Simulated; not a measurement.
Start from Ge in the diamond structure (space group Fd-3m, No. 227; a = 5.6744 Å).

The other end (x = 1) is Sn in the diamond structure (space group Fd-3m, No. 227): 35.40 Å³/atom, gap zero.

The values are results of r2SCAN (PAW; 500 eV plane waves; no spin-orbit coupling), not measurements.

Sn replaces a fraction x of Ge; each row is one arrangement (x, atoms in the cell, starting space group or random), fully relaxed.

One change was made to it. Results:

The band gap becomes zero (base: 0.36 eV); the mixing energy comes out as +0.11 eV/atom (to 0.01 eV only: unlike meshes or grids); the shortest interatomic distance increases by 1.5 pm (245.7 pm → 247.2 pm).

### Question
Which of these changes matches the shifts?
(A) x(Sn) = 0.333, 6 atoms, P-3m1
(B) x(Sn) = 0.667, 6 atoms, P-3m1
(C) x(Sn) = 0.5, 8 atoms, C2/m

### Answer
A, x(Sn) = 0.333, 6 atoms, P-3m1. For comparison, the shortest interatomic distance in the other runs: x(Sn) = 0.5, 8 atoms, C2/m gives 248.8 pm; x(Sn) = 0.667, 6 atoms, P-3m1 gives 265.6 pm.

These are small ordered cells, not random alloys; other orderings at the same x differ. Whether these cells are dynamically stable was not tested. The final runs are not spin-polarised. A zero or small gap of SnGe can be the functional's error rather than a property of the material.
